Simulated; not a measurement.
**Cu2ZnSnS4: stress against strain**

Cu2ZnSnS4 (I-4, 18.809 Å³/atom and stress up to 0.01 GPa in the relaxed cell, c along z) under a strain ε along c (axis z), the other axes held. LDA in a plane-wave DFT program (PAW, default set), 420 eV, 9×9×9 Γ-centred mesh, Fermi-Dirac smearing 0.05 eV; ions are relaxed, or left where forces stay under 0.02 eV/Å, within the symmetry of each cell. Against the start cell, which lies near the measured one, the relaxed cell differs by -6.1 % in volume and -1.9 % in c; the values below rest on it. Stress is positive for a compressed cell.

Here s stands for strain and y for stress zz.

```
strain (%)  stress zz (GPa)
----------  ---------------
-3.00                     ?
-1.50                  1.76
-0.75                  0.87
0.00                  -0.01
0.75                  -0.87
1.50                  -1.70
```

Question: Using a straight line, estimate the missing y at s = -3.00 from the other rows, showing the fit.

Answer: Means: s 0, y 0.010. About the means, the sum of products is -6.4950 and the sum of squares of s is 5.6250; the slope is their ratio. Least squares gives y = 0.010 - 1.1547·s. Residuals (row less fit): 0.018, -0.006, -0.020, -0.014, 0.022; standard error 0.022 (degrees of freedom: 3). The slope gives the elastic constant C33 = 115.5 ± 0.9 GPa (± standard error of the fit, which holds the terms cut off). At the withheld row, y = 0.010 - 1.1547 × (-3.00) = 3.474 GPa. The calculation gives 3.61 GPa, 0.136 GPa above the prediction (2.6 % of the range of y in the table). The row lies outside the fitted rows, so this is an extrapolation. From the scatter of the fitted rows alone, a prediction at this place has a standard error of 0.037 GPa, so the miss is 3.7 times that.

A polynomial of degree 2 through the 8 other runs of the series gives 3.61 there, so most of the miss is curvature that the fit leaves out. The start is a measured cell from the literature; how it stands against other phases or cation orders wasn't checked. Rows are the converged runs of the series near zero and its far end; series whose fitted rows scatter by over a few per cent of the range, as at a crossing or softening among them, aren't shown in this form, nor equations of state whose B0' disagrees with the runs' pressures. Most that stay on the fit to the last digits aren't either.
